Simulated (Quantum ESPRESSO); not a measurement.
Input and output of a self-consistent single point for CaS (Fm-3m, 2 atoms in the cell) (Quantum ESPRESSO).

Level of theory: PBE, SSSP 1.1.2 efficiency (PBE) pseudopotentials (plane waves; Quantum ESPRESSO).

The change in words: lattice scaled by 0.98. Reference geometry:
```
CaS
1.0
    0.00000     2.89773     2.89773
    2.89773     0.00000     2.89773
    2.89773     2.89773     0.00000
Ca S
1 1
Direct
  0.00000   0.00000   0.00000
  0.50000   0.50000   0.50000
```

Reference input (self-consistent single point, DFT, PBE, plane waves, SSSP 1.1.2 efficiency (PBE) pseudopotentials): ecutwfc = 40 Ry; ecutrho = 320 Ry; occupations = fixed; potentials = {Ca: Ca_pbe_v1.uspp.F.UPF, S: s_pbe_v1.4.uspp.F.UPF}; K_POINTS = automatic 7 7 7 0 0 0; nbnd = 12; conv_thr = 1e-10 Ry; mixing_beta = 0.4. This run's input differs from it in these lines:

```diff
@@ -30,5 +30,5 @@
 CELL_PARAMETERS angstrom
-   0.0000000000     2.8977280000     2.8977280000
-   2.8977280000     0.0000000000     2.8977280000
-   2.8977280000     2.8977280000     0.0000000000
+   0.0000000000     2.8397730000     2.8397730000
+   2.8397730000     0.0000000000     2.8397730000
+   2.8397730000     2.8397730000     0.0000000000
```

Output, abridged:

```
     Self-consistent Calculation

     iteration #  1     ecut=    40.00 Ry     beta= 0.40

---- Real-time Memory Report at c_bands before calling an iterative solver
           143 MiB given to the printing process from OS
            31 MiB allocation reported by mallinfo(arena+hblkhd)
------------------

     Threshold (ethr) on eigenvalues was too large:
     Diagonalizing with lowered threshold

---- Real-time Memory Report at c_bands before calling an iterative solver
           149 MiB given to the printing process from OS
            38 MiB allocation reported by mallinfo(arena+hblkhd)
------------------

   [... lines left out ...]

---- Real-time Memory Report at c_bands before calling an iterative solver
           157 MiB given to the printing process from OS
            47 MiB allocation reported by mallinfo(arena+hblkhd)
------------------

     total energy              =     -99.34181850 Ry
     estimated scf accuracy    <          3.9E-10 Ry

     iteration # 12     ecut=    40.00 Ry     beta= 0.40

---- Real-time Memory Report at c_bands before calling an iterative solver
           157 MiB given to the printing process from OS
            47 MiB allocation reported by mallinfo(arena+hblkhd)
------------------
     End of self-consistent calculation

     highest occupied, lowest unoccupied level (ev):     6.1135    8.5269

!    total energy              =     -99.34181850 Ry
     estimated scf accuracy    <          2.7E-12 Ry

     convergence has been achieved in  12 iterations

     Forces acting on atoms (cartesian axes, Ry/au):

     atom    1 type  1   force =     0.00000000    0.00000000    0.00000000
     atom    2 type  2   force =     0.00000000    0.00000000   -0.00000000

     Total force =     0.000000     Total SCF correction =     0.000000

          total   stress  (Ry/bohr**3)                   (kbar)     P=        9.51
   0.00006463   0.00000000   0.00000000            9.51        0.00        0.00
   0.00000000   0.00006463   0.00000000            0.00        9.51        0.00
   0.00000000   0.00000000   0.00006463            0.00        0.00        9.51

   JOB DONE.
```

The run converged in 12 iterations. Against the reference run the free energy falls by 6.8 meV/atom, the pressure goes from -2.32 to 0.95 GPa and the gap on the mesh goes from 2.535 to 2.413 eV.

The starting cell comes from a database of computed structures (which also holds hypothetical and non-ambient phases and stackings), without a prior relaxation at this level. Its lattice was rescaled by a random factor within 2.5 % of one. For this run, on top of that: lattice scaled by 0.98.
